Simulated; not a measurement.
The reference is BN in the wurtzite structure (space group P6_3mc, No. 186; a = 2.5440 Å, c = 4.2077 Å). Axes: x lies along a and z along c of the hexagonal cell.

Method: r2SCAN, no SOC.

Before the change:

| Property | Value |
|---|---|
| Band gap | 5.75 eV |
| Shortest interatomic distance | 1.561 Å |

One thing is altered: a free-standing slab of 2 layers (8 atoms, 4 a layer) is cut normal to the y axis, with 15 Å of vacuum; its atoms are relaxed with the in-plane cell held at bulk.

Question: How does this affect the band gap?

Answer: The band gap decreases by 0.72 eV, from 5.75 eV to 5.03 eV.

Question: What happens to the shortest interatomic distance?

Answer: The shortest interatomic distance drops by 0.1433 Å to 1.417 Å.

Question: Each layer as cut consists of two atomic planes. Predict the change of the spacing d23, between the second and third planes, from its bulk value of 1.469 Å.

Answer: The change of the spacing d23 from its bulk value of 1.469 Å comes out as +134.4 %. The slab does not stay wurtzite: each layer flattens into a sheet of three-coordinated B and N, as in graphite-like BN, and the two sheets move apart. The gap and shortest distance after the change are those of this sheet structure.

Whether these cells are dynamically stable was not tested.
